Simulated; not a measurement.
Cells marked so need not be the phases stable at ambient conditions, and some may be hypothetical.

 Where the default PAW files enter, the runs use the earlier of the program's two default sets.

The gap is the functional's own. No spin-orbit coupling. Mid-gap values are interpolated on the energy grid.

A. LiAlH₄ (I4_1/a, not sure to be the ambient phase, 12 atoms a cell, 8.2 Å³ an atom), along the normal of the plane that holds one a axis and the body-centring vector of the tetragonal cell
B. Sr(AsO₃)₂ (P6_3/mcm, not sure to be the ambient phase, 18 atoms a cell, 12.5 Å³ an atom), along the normal of (001)
C. IrF3 (R-3c, not sure to be the ambient phase, 8 atoms a cell, 12.2 Å³ an atom, -2 GPa at this level), along the normal of (001)
D. Na₂MoO₄ (Fd-3m, spinel, not sure to be the ambient phase, 14 atoms a cell, 13.2 Å³ an atom), along the normal of (111)
E. ScTa(PbO$_{3}$)$_{2}$ (Fm-3m, not sure to be the ambient phase, 10 atoms a cell, 13.8 Å³ an atom, -5 GPa at this level), along the normal of (001)

Question: Put the candidates in order of mid-gap decay constant of the slowest evanescent state, highest first, for r2SCAN.

Answer: D (0.53 1/Å), C (0.46 1/Å), B (0.38 1/Å), A (0.34 1/Å), E (0.22 1/Å)
